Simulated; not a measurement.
**Effective masses and thermopower of InP (I-4m2)**

Consider the following.

```yaml
crystal:
  lattice:
    - [0.00000, 2.90619, 3.03479]
    - [2.90619, 0.00000, 3.03479]
    - [2.90619, 2.90619, 0.00000]
  atoms:
    - { symbol: In, position: [0.00000, 0.00000, 0.00000] }
    - { symbol: P, position: [0.25000, 0.25000, 0.25000] }
```

All values below come from PBEsol with spin-orbit coupling, rigid bands (plane waves, PAW). Condition of this run: uniaxial stress zz = -2 GPa (compression positive) (the target of the relaxation). How the cell was made: cell and atoms relaxed with PBEsol, then loaded as said.

```json
{
  "band_gap": "0.41 eV",
  "electron conductivity mass (300 K, dilute)": "0.047 (x), 0.047 (y), 0.060 (z) mₑ",
  "hole conductivity mass (300 K, dilute)": "0.37 (x), 0.37 (y), 0.55 (z) mₑ",
  "effective density of states N_c (300 K)": "2.6e17 cm⁻³",
  "effective density of states N_v (300 K)": "9.7e18 cm⁻³",
  "density_of_states_mass_electrons": "0.048 mₑ",
  "density_of_states_mass_holes": "0.53 mₑ",
  "Seebeck coefficient, n-type 1e19 cm⁻³, 300 K": "-42 μV/K",
  "Seebeck coefficient, p-type 1e19 cm⁻³, 300 K": "283 μV/K",
  "best p-type power factor at 300 K for τ = 10 fs (best axis; densities from 1e16 to 1e21 cm⁻³ tried, whether or not they can be reached)": "10.3 μW/(cm·K²) at 3e20 cm⁻³"
}
```

Rigid bands; masses and Seebeck coefficients take one relaxation time τ for all states and one kind of carrier; polarons and phonon drag are left out.
